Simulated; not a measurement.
GaSe monolayer, on its own PBE lattice.

```
CELL_PARAMETERS angstrom
      3.77091     0.00000     0.00000
     -1.88546     3.26571     0.00000
      0.00000     0.00000    22.80000
ATOMIC_POSITIONS crystal
  Se 0.66667 0.33333 0.39455
  Ga 0.33333 0.66667 0.44637
  Ga 0.33333 0.66667 0.55363
  Se 0.66667 0.33333 0.60545
```

Methods: PBE+D3(BJ) (plane waves to 420 eV, PAW); PBE+D3(BJ) with spin-orbit coupling (plane waves to 420 eV, PAW). Geometries and values that name no level are of the first. Values not marked SOC have no spin–orbit coupling; PBE gaps are too small against experiment. Its k-point mesh 12×12×1, Fermi–Dirac width 0.01 eV.

All levels ran on one geometry.

```json
[
 {"level": "PBE", "mesh": "12×12×1", "gap (eV)": "2.05"},
 {"level": "PBE+SOC", "mesh": "12×12×1", "gap (eV)": "2.02"}
]
```

Question: The conduction band minimum lies at Γ and the valence band maximum near Γ, towards K. How far does spin–orbit coupling split the highest valence and lowest conduction levels at K itself?

Answer: The top two valence levels by 7 meV, the lowest two conduction levels by 36 meV (PBE+SOC).
